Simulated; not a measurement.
Pressure series in GaCuSe2

Base system: GaCuSe2 in the chalcopyrite structure (space group I-42d, No. 122; a = 5.608 Å, c = 11.096 Å).

Cell and atoms are relaxed at each pressure.

Computed with r2SCAN (plane waves to 500 eV, PAW, no SOC), earlier PAW set.

```tsv
change	lattice parameter a	band gap
base	5.608 Å	0.57 eV
pressure 1.8 GPa	5.562 Å	0.68 eV
pressure 4.2 GPa	(withheld)	(withheld)
pressure 9 GPa	5.422 Å	1.06 eV
pressure 18 GPa	5.296 Å	1.45 eV
pressure 30 GPa	5.175 Å	1.67 eV
pressure 45 GPa	5.071 Å	1.46 eV
```

**Question.** Complete the table.

**Answer.** 
- pressure 4.2 GPa, lattice parameter a: 5.509 Å
- pressure 4.2 GPa, band gap: 0.82 eV

Load acts through the strain it causes; cell and atoms are relaxed under it. No phonon test of stability was made. No other phases were tried under pressure. All final runs are without spin polarisation.

The program is a quantum-chemistry and plane-wave code.
